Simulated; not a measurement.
# Sb: Ir on a Sb site, symmetric start

Base system: a 12-atom supercell of Sb in the A7 type structure (space group R-3m, No. 166; a = 4.321 Å, c = 11.040 Å (hexagonal axes)) at its relaxed geometry.

It is then changed as follows: one Sb atom is replaced by Ir, atoms relaxed at fixed cell.

All numbers come from plane-wave PAW DFT at the PBE-D3(BJ) level (unnamed code 420 eV), no spin-orbit coupling. Settings: 5×6×5 k-points, 0.05 eV Fermi–Dirac smearing.

```json
[
 {"quantity": "pressure", "base": "0.0 GPa", "changed": "-4.3 GPa", "shift": "-4.3 GPa"},
 {"quantity": "energy gained by relaxation", "base": "–", "changed": "1.70 eV", "shift": "–"},
 {"quantity": "largest displacement of a host atom from its site in the perfect cell", "base": "–", "changed": "0.41 Å", "shift": "–"},
 {"quantity": "shift of the substituted atom off its lattice site", "base": "–", "changed": "0.23 Å", "shift": "–"}
]
```

The cell is small, so the values are those of an ordered compound at a high defect concentration; dilute-limit values will differ. The defect started on the symmetric site and kept its symmetry, so it may sit on a saddle. The final runs are not spin-polarised. The defect cell is not spin-polarised.
